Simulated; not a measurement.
Cell and atoms of liquid or glassy (it is in mid-quench) Ta18Si7N25: The frame is taken from the quench, at a set temperature of 2392 K (mean kinetic temperature of the ramp that ends there 2693 K), run with the CHGNet potential and a short-range wall. N atoms were pushed apart under 1.9 Å during the dynamics, to hinder bonds among them. The volume is set by the preparation, not predicted. It is a model cell: composition and starting density were chosen by hand, and all elements were melted together. Formal charges leave 43 electrons over. Levels lie close to the Fermi energy in this frame, and no moments were tried. The stretch lasted under a few ps.

```
CELL_PARAMETERS angstrom
      8.65324     0.00000     0.00000
      0.00000     8.65324     0.00000
      0.00000     0.00000     8.65324
ATOMIC_POSITIONS crystal
  Ta 0.87741 0.80249 0.92496
  Ta 0.32705 0.50865 0.48548
  Ta 0.68379 0.68829 0.67486
  Ta 0.99115 0.17593 0.00619
  Ta 0.18013 0.20104 0.34009
  Ta 0.33656 0.11541 0.02522
  Ta 0.48921 0.83181 0.92237
  Ta 0.94126 0.52640 0.23339
  Ta 0.42087 0.14346 0.54461
  Ta 0.58484 0.35367 0.20376
  Ta 0.83922 0.99938 0.55248
  Ta 0.77511 0.28341 0.46593
  Ta 0.03071 0.61389 0.53376
  Ta 0.11529 0.21476 0.65831
  Ta 0.04673 0.50841 0.84376
  Ta 0.20108 0.86440 0.70320
  Ta 0.30750 0.63990 0.16355
  Ta 0.67977 0.69259 0.34000
  Si 0.67113 0.41967 0.77383
  Si 0.67365 0.09602 0.80010
  Si 0.71343 0.06069 0.12556
  Si 0.50028 0.97686 0.31454
  Si 0.39056 0.42825 0.91722
  Si 0.74210 0.55103 0.00097
  Si 0.15489 0.91402 0.37874
  N  0.67847 0.23519 0.65583
  N  0.14286 0.45087 0.64346
  N  0.66734 0.83938 0.49377
  N  0.98371 0.70947 0.73845
  N  0.01537 0.69512 0.09550
  N  0.80796 0.40319 0.11346
  N  0.29150 0.93815 0.89397
  N  0.59732 0.15623 0.39891
  N  0.97567 0.86757 0.42275
  N  0.15927 0.44972 0.34233
  N  0.85784 0.36962 0.81042
  N  0.09857 0.05385 0.16784
  N  0.55662 0.08902 0.97338
  N  0.26732 0.72070 0.49836
  N  0.66298 0.87718 0.80134
  N  0.24584 0.01518 0.50915
  N  0.96982 0.18577 0.45637
  N  0.48133 0.46853 0.67246
  N  0.46716 0.55568 0.31745
  N  0.37013 0.33332 0.10925
  N  0.42669 0.83976 0.17598
  N  0.16781 0.26485 0.87052
  N  0.44160 0.60696 0.97997
  N  0.98353 0.03599 0.77960
  N  0.76874 0.53140 0.49211
```

The numbers are results of PBE, scalar-relativistic without spin-orbit coupling (plane waves to 420 eV, PAW), not measurements. Sampling: one k-point at (1/4, 1/4, 1/4); Fermi-Dirac width 0.1 eV; no spin polarisation, though the count of electrons is odd. One k-point is coarse where levels lie close to the Fermi energy, as here: forces can move by some tenths of an eV/Å on a denser mesh.

What static pressure (without the ions' kinetic part) does the frame have on this sampling and cutoff?

4.92 GPa

What forces act on the atoms?


| atom | Fx | Fy | Fz |
|---|---|---|---|
| Ta1 | 1.51 | 0.79 | 0.72 |
| Ta2 | 2.58 | -2.57 | 3.77 |
| Ta3 | -0.60 | -0.82 | -0.69 |
| Ta4 | -1.63 | -0.34 | -0.70 |
| Ta5 | 1.49 | 4.12 | -1.95 |
| Ta6 | -2.06 | 1.12 | 2.51 |
| Ta7 | -1.07 | -1.39 | 3.17 |
| Ta8 | 4.19 | 1.04 | 0.12 |
| Ta9 | 2.63 | 1.53 | 0.78 |
| Ta10 | -0.65 | -0.36 | 0.26 |
| Ta11 | 1.57 | -1.34 | 1.74 |
| Ta12 | -1.52 | 4.46 | -2.42 |
| Ta13 | -1.49 | 1.92 | -1.43 |
| Ta14 | -0.70 | -1.28 | 0.34 |
| Ta15 | -0.22 | -1.88 | 2.48 |
| Ta16 | -1.19 | 0.35 | -0.35 |
| Ta17 | -0.47 | -0.11 | 0.34 |
| Ta18 | -1.34 | -2.55 | -3.37 |
| Si19 | -2.35 | -1.45 | -0.88 |
| Si20 | -0.25 | -1.00 | 1.74 |
| Si21 | -0.30 | -1.01 | -0.67 |
| Si22 | 0.43 | 0.42 | -1.65 |
| Si23 | -0.90 | -0.87 | -1.07 |
| Si24 | -2.14 | 1.79 | -1.90 |
| Si25 | -0.34 | -4.60 | -3.95 |
| N26 | -2.78 | -1.84 | 3.47 |
| N27 | -0.39 | -0.61 | 0.22 |
| N28 | -0.27 | 2.24 | 1.78 |
| N29 | 0.06 | 1.67 | 0.21 |
| N30 | 1.00 | -0.96 | -0.63 |
| N31 | -1.14 | -3.45 | 0.16 |
| N32 | -1.66 | -0.43 | -1.38 |
| N33 | 1.20 | 1.31 | -2.03 |
| N34 | -1.48 | -1.63 | 1.51 |
| N35 | -1.93 | 0.85 | -1.76 |
| N36 | 4.25 | 0.68 | 1.55 |
| N37 | 1.20 | 0.99 | -0.78 |
| N38 | 1.92 | -0.13 | -0.82 |
| N39 | -2.48 | 1.87 | 0.66 |
| N40 | 3.17 | 1.53 | -1.43 |
| N41 | -2.22 | 1.38 | 2.53 |
| N42 | 1.99 | -1.19 | -0.22 |
| N43 | 0.58 | 0.44 | 0.58 |
| N44 | 3.59 | 0.23 | -1.84 |
| N45 | -0.22 | 0.69 | -0.29 |
| N46 | -0.77 | -0.16 | -0.24 |
| N47 | 0.61 | 0.16 | 3.20 |
| N48 | -0.44 | 1.51 | 0.20 |
| N49 | -0.44 | -0.94 | -1.12 |
| N50 | 1.48 | -0.17 | -0.45 |
(forces in eV/Å)
